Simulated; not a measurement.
## A short convergence ladder for AgCl (I4mm, 2 atoms in the cell)

```xyz
2
Lattice="0.0000 2.7611 2.7611 2.7611 0.0000 2.7611 2.7611 2.7611 0.0000" Properties=species:S:1:pos:R:3 pbc="T T T"
Ag     0.0000     0.0000     0.0500
Cl     2.7611     2.7611     2.7611
```

Base method: PBE (plane waves, PAW).

Base settings: basis.ecutwfc = 420 eV; kpoints.mp_grid.grid = 8 8 8; hamiltonian.xc = pbe; hamiltonian.pseudopotentials = {kind: paw} (the program's default PAW files); scf.occupations.method = fermi_dirac; scf.occupations.width = 0.02 eV.

**The width of Fermi-Dirac smearing**

The mesh stays at the base's, so the ladder's end is converged at best in this setting alone.

Only quantities that move along the ladder and can be compared are tabulated.

| scf.occupations.width | free energy less the last step's (meV/atom) | pressure (GPa) |
|---|---|---|
| 1 eV | -333.55 | 5.29 |
| 0.5 eV | -27.32 | 2.62 |
| 0.2 eV | -0.67 | 2.34 |
| 0.1 eV | 0.00 | 2.33 |

Widest scf.occupations.width that holds the free energy within 5 meV/atom of the last step, with all finer ones: 0.2 eV; the step before is off by 27 meV/atom.

Widest scf.occupations.width that holds the pressure within 0.1 GPa of the last step, with all finer ones: 0.2 eV; the step before is off by 0.29 GPa.

On the base run: the starting cell has typed, rounded lattice constants, without a prior relaxation at this level. Its lattice was rescaled by up to half a per cent. One atom was moved a little off its site on purpose. The program's pressure includes its estimate of the finite-basis (Pulay) stress.

Keys are those of the program.
